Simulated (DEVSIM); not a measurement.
Structure: Au/ZrO2/p-In0.53Ga0.47As capacitor, at 300 K.

```
layer (left to right)        material  thickness (nm)  Na (cm⁻³)
---------------------  --------------  --------------  ---------
1                                ZrO2            5.30          -
2                      In0.53Ga0.47As            2200     6.6e16
```

Metal gate on the left, work function 5.1 eV. Fixed charge at the semiconductor interface 0 cm⁻² (in units of +e); interface traps 3.7e11 cm⁻² eV⁻¹, uniform in energy, neutral level at 0.5 of the gap above the valence band.

The device is made up for the run: typed textbook-type constants, with dimensions and the other settings drawn at random. Values at 300 K.

```csv
parameter,ZrO2,In0.53Ga0.47As
gap (eV),5.7,0.74
affinity (eV),2.6,4.51
permittivity,25,13.9
Nc (cm⁻³),-,2.1e17
Nv (cm⁻³),-,7.7e18
```

DEVSIM, 1D Poisson equation in equilibrium, Boltzmann statistics, complete ionisation; no quantum confinement or tunnelling. Metal contacts follow the ideal Schottky-Mott rule: no Fermi-level pinning, no interface dipoles.

The interface trap density was swept, all else fixed.

```csv
interface trap density (cm^-2 eV^-1),minimum of the low-frequency capacitance (μF/cm²),flat-band voltage (V)
0,0.118,-0.03
1e10,0.119,-0.03
1e11,0.133,-0.03
3e11,0.163,-0.03
3.7e11,0.173,-0.03
1e12,0.264,-0.04
2e12,0.399,-0.05
```

From the first row to the last the minimum of the low-frequency capacitance goes from 0.118 to 0.399. From the first row to the last the flat-band voltage goes from -0.03 to -0.05.
